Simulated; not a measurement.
## BeS, response to strain

Start from BeS in the zinc blende structure (space group F-43m, No. 216; a = 4.876 Å). Axes: x, y, z lie along the cube axes.

Strains are applied to the cell and any free atomic positions relax; under biaxial strain the out-of-plane vector relaxes too; under stress the whole cell relaxes.

Level of theory: PBE, PAW, cutoff 420 eV, no spin-orbit coupling.

Notes on the quantities. pressure: mean of the normal stresses, compression positive.

```json
[
 {"change": "base", "pressure": "0.1 kbar", "gap character": "indirect, Γ → X", "hole mass": "0.34, 0.57, 0.57 mₑ (at Γ)", "volume per atom": "14.49 Å³"},
 {"change": "biaxial strain +0.65 %, plane normal [111], relaxed out of plane", "pressure": "-9.5 kbar", "gap character": "indirect, Γ → F", "hole mass": "0.21 mₑ out of plane, 1.3 mₑ in plane (at Γ)", "volume per atom": "14.64 Å³"},
 {"change": "biaxial strain +4.83 %, plane normal [111], relaxed out of plane", "pressure": "-59.7 kbar", "gap character": "indirect, Γ → F", "hole mass": "0.24 mₑ out of plane, 1.0 mₑ in plane (at Γ)", "volume per atom": "15.65 Å³"},
 {"change": "isotropic strain −2.31 %", "pressure": "74.5 kbar", "gap character": "indirect, Γ → X", "hole mass": "0.35, 0.53, 0.53 mₑ (at Γ)", "volume per atom": "13.51 Å³"},
 {"change": "isotropic strain +1.41 %", "pressure": "-36.0 kbar", "gap character": "indirect, Γ → X", "hole mass": "0.33, 0.60, 0.60 mₑ (at Γ)", "volume per atom": "15.11 Å³"},
 {"change": "isotropic strain +2.97 %", "pressure": "-69.0 kbar", "gap character": "indirect, Γ → X", "hole mass": "0.32, 0.64, 0.64 mₑ (at Γ)", "volume per atom": "15.82 Å³"},
 {"change": "uniaxial strain ε_yy = −5.32 %", "pressure": "55.9 kbar", "gap character": "indirect, Γ → M", "hole mass": "0.35 mₑ along y, 0.51 mₑ across (at Γ)", "volume per atom": "13.72 Å³"},
 {"change": "uniaxial stress, 3 GPa compression along z", "pressure": "–", "gap character": "indirect, Γ → M", "hole mass": "0.34 mₑ along z, 0.55 mₑ across (at Γ)", "volume per atom": "14.34 Å³"},
 {"change": "tensor shear ε_xz = +0.36 %", "pressure": "0.1 kbar", "gap character": "indirect, Γ → X", "hole mass": "–", "volume per atom": "14.49 Å³"},
 {"change": "uniaxial stress, 0.5 GPa compression along z", "pressure": "–", "gap character": "indirect, Γ → M", "hole mass": "0.34 mₑ along z, 0.57 mₑ across (at Γ)", "volume per atom": "14.47 Å³"}
]
```

Effective masses come from finite differences of ±0.01 Å⁻¹. Beyond what the load breaks, stability against distortions was not tested. k-point labels follow each cell's own Brillouin zone.
